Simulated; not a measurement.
Effect of tensor shear ε_xz = +2.00 % on AlN

The reference is AlN in the wurtzite structure (space group P6_3mc, No. 186; a = 3.1302 Å, c = 5.0180 Å). Axes: x lies along a and z along c of the hexagonal cell.

The change: a pure shear with ε_xz = ε_zx = 0.0200, atoms relaxed at fixed cell.

Calculations: DFT with PBE, PAW potentials and a 420 eV plane-wave cutoff, no spin-orbit coupling. k-mesh 12×12×7 (Γ-centred); smearing 0.05 eV (Fermi–Dirac).

- Space group = Cc (No. 9) (base P6_3mc (No. 186))
- Shortest interatomic distance = 1.895 Å (base 1.902 Å)
- Energy relative to the base (free energy F) = +5.9 meV/atom
- Pressure (mean of the normal stresses, compression positive) = 0.3 kbar (base 0.0 kbar)
- Band gap = 3.96 eV (base 4.03 eV)
- Gap character = direct at Γ (base direct at Γ)
- Valence-band top at Γ (three highest levels, from the VBM) = 0.00, -0.26, -0.32 eV (base 0.00, -0.20, -0.20 eV)
- Stress (xx, yy, zz, yz, xz, xy; compression positive) = (-0.21, 0.06, 0.24, 0.00, -4.45, 0.00) GPa

Final structure:

```yaml
crystal:
  lattice:
    - [3.13023, 0.00000, 0.06260]
    - [-1.56512, 2.71086, -0.03130]
    - [0.10036, 0.00000, 5.01801]
  atoms:
    - { symbol: Al, position: [0.33111, 0.66656, 0.00031] }
    - { symbol: Al, position: [0.66455, 0.33344, 0.50031] }
    - { symbol: N, position: [0.33569, 0.66705, 0.38169] }
    - { symbol: N, position: [0.66864, 0.33295, 0.88169] }
```

Cost of the whole job for the changed cell (relaxation, final SCF and bands): very roughly 50 core-seconds.

The cells carry an imposed strain or load. Stability against distortions was not tested. Labels are those of the standard path for the cell's own space group.
